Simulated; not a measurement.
**SiC (zinc blende, 3C), cut as [110] fin, 4.27 nm by 1.24 nm, 6 periods a cell, H-ended**

Method: PBE, support functions at accuracy medium on the grid of 420 eV (PAW).

Basis: localised support functions (accuracy medium) on a full density matrix. k-points: zone centre alone; occupations: fixed; spin polarisation not allowed. Spin-orbit coupling is left out.

 The period along the axis is held at the bulk value.

Levels round the gap, from the highest filled one. The participation number counts the atoms that a level spreads over, the last column its weight on the ending.

| level | E (eV) | participation number | weight |
|---|---|---|---|
| filled, level 2243 | -0.45 | 250 | 0.04 |
| filled, level 2244 | -0.45 | 205 | 0.02 |
| filled, level 2245 | -0.44 | 291 | 0.00 |
| filled, level 2246 | -0.30 | 219 | 0.01 |
| filled, level 2247 | -0.24 | 216 | 0.00 |
| filled, level 2248 | -0.19 | 49 | 0.14 |
| filled, level 2249 | 0.00 | 39 | 0.13 |
| filled, level 2250 | 0.00 | 39 | 0.13 |
| empty, level 2251 | 1.31 | 470 | 0.05 |
| empty, level 2252 | 1.32 | 388 | 0.05 |
| empty, level 2253 | 1.43 | 391 | 0.03 |
| empty, level 2254 | 1.52 | 500 | 0.06 |
| empty, level 2255 | 1.60 | 631 | 0.04 |
| empty, level 2256 | 1.69 | 599 | 0.06 |
| empty, level 2257 | 1.69 | 538 | 0.03 |
| empty, level 2258 | 1.85 | 628 | 0.06 |
